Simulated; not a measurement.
Unnamed-code run on a (001) slab of YSF (cut from a parent of space group no. 129; 6 atoms in the cell): self-consistent single point.

Computed with PBEsol, default PAW files made with PBE (plane waves; the unnamed code).

```yaml
crystal:
  lattice:
    - [3.79185, 0.00000, 0.00000]
    - [0.00000, 3.79185, 0.00000]
    - [0.00000, 0.00000, 18.86339]
  atoms:
    - { symbol: Y, position: [0.00000, 0.50000, 0.58265] }
    - { symbol: Y, position: [0.50000, 0.00000, 0.41735] }
    - { symbol: S, position: [0.00000, 0.50000, 0.37109] }
    - { symbol: S, position: [0.50000, 0.00000, 0.62891] }
    - { symbol: F, position: [0.00000, 0.00000, 0.50000] }
    - { symbol: F, position: [0.50000, 0.50000, 0.50000] }
```

Reference input (self-consistent single point, DFT, PBEsol, plane waves, default PAW files made with PBE): basis.ecutwfc = 30.9 Ry; kpoints.mp_grid.grid = 6 6 1; hamiltonian.xc = pbesol; hamiltonian.pseudopotentials = {kind: paw} (the program's default PAW files); scf.occupations.method = fermi_dirac; scf.occupations.width = 0.0037 Ry. This run's input differs from it in these lines:

Unnamed-code input:
```diff
@@ -15,3 +15,3 @@
 kpoints:
-  mp_grid: { grid: [6, 6, 1] }
+  mp_grid: { grid: [4, 4, 1] }
 hamiltonian:
```

The program printed (abridged):

```
SCF iter   1: F=—  HF=-10972.511284 eV  |F-HF|=—  |Δ(HF+E_count)|=         —  Δρ=7.51e-3  dr2=1.19e-1  ethr=1.77e-3  ⟨swp⟩=7.2  Hψ=940  notcnv=0
all-band conjugate gradients solve this SCF's bands
preconditioner: auto → Resta (q_TF=auto, 2.044 Å⁻¹)
SCF iter   2: F=—  HF=-10972.486161 eV  |F-HF|=—  |Δ(HF+E_count)|=   2.51e-2  Δρ=2.78e-3  dr2=1.14e-2  ethr=2.47e-4  ⟨swp⟩=2.0  Hψ=384  notcnv=0  defer=10
   [... lines left out ...]
SCF iter   4: F=—  HF=-10972.484610 eV  |F-HF|=—  |Δ(HF+E_count)|=   3.14e-4  Δρ=3.07e-4  dr2=3.33e-4  ethr=3.75e-6  ⟨swp⟩=2.2  Hψ=246  notcnv=0  defer=10
SCF iter   5: F=—  HF=-10972.484713 eV  |F-HF|=—  |Δ(HF+E_count)|=   1.02e-4  Δρ=6.33e-5  dr2=1.82e-5  ethr=6.95e-7  ⟨swp⟩=2.0  Hψ=254  notcnv=0  defer=10
SCF iter   6: F=—  HF=-10972.484329 eV  |F-HF|=—  |Δ(HF+E_count)|=   3.84e-4  Δρ=1.85e-5  dr2=9.51e-7  ethr=3.78e-8  ⟨swp⟩=2.8  Hψ=271  notcnv=0  defer=10
SCF iter   7: F=-10972.484330 eV  HF=-10972.484330 eV  |F-HF|=4.78e-8  |Δ(HF+E_count)|=   1.35e-6  Δρ=4.22e-6  dr2=5.57e-8  ethr=2.08e-10  ⟨swp⟩=11.8  Hψ=931  notcnv=0
SCF 1 converged in 7 iterations: F = -10972.484330 eV  dr2 = 5.57e-8
Free energy (F): -10972.484330 eV
Internal energy: -10972.484330 eV  (E = F + TS)
E sigma→0 (E₀):  -10972.484330 eV
Entropy (-TS):   -0.000000 eV (-0.000 meV/atom)
Fermi energy:    0.092898 eV
--- Forces (eV/Å), atoms counted from 1 ---
  atom   1  Y     -0.00000000     0.00000000    -0.66657255
  atom   2  Y     -0.00000000     0.00000000     0.66657255
  atom   3  S     -0.00000000     0.00000000    -0.28448207
  atom   4  S     -0.00000000     0.00000000     0.28448207
  atom   5  F      0.00000000     0.00000000     0.00000000
  atom   6  F      0.00000000     0.00000000     0.00000000
--- Stress (GPa, compression-positive) ---
       -4.220886       0.000000       0.000000
        0.000000      -4.220886       0.000000
        0.000000       0.000000      -0.411554
  P = ⅓ Tr σ = -2.9511 GPa (-29.511 kbar)
  The stress holds the Pulay correction. Without it, at fixed plane waves, as pw.x and ABINIT print it: P = -3.0451 GPa
```

The run converged in 7 iterations. Against the reference run the free energy rises by 2.4 meV/atom, the largest force hardly changes (0.661 to 0.667 eV/Å) and the gap on the mesh goes from 1.795 to 1.812 eV.

The starting cell comes from a database of computed structures (which also holds hypothetical and non-ambient phases and stackings), without a prior relaxation at this level. The slab is cut from that crystal, and its faces are unrelaxed. Its lattice was rescaled by up to half a per cent. Spin polarisation is off, though cut faces can carry moments; a gap of a slab can lie between surface states.
